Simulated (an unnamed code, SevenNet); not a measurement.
Lattice parameter a of C (R-3m, No. 166, flat graphene layers, in the start paired at about graphite's spacing with wide gaps between the pairs, 4 atoms in the primitive cell; a is the in-plane parameter of the hexagonal cell; start mp-569304; another form than the element's usual one) at several levels of theory

No measured value is used here.

```csv
level (code),value (Å)
SevenNet-0,2.468
LDA (unnamed code),2.444
PBE (unnamed code),2.466
HSE06 (unnamed code),[?]
```

Complete the blanks.


- HSE06 (unnamed code), value (Å): 2.450

SevenNet-0, PBE, HSE06: the relaxation could not lower the start's symmetry, so the cell can be a saddle point above a distorted one. Cutoffs and k meshes differ between the levels. The unnamed code's density-functional and Hartree–Fock values are scalar-relativistic unless marked +SOC, with PAW data made under PBE.

Machine-learned potentials (SevenNet-0) are trained on DFT data: a solid inside that data is no test of them.

A start named mp-… is a Materials Project structure, which need not be a measured phase.
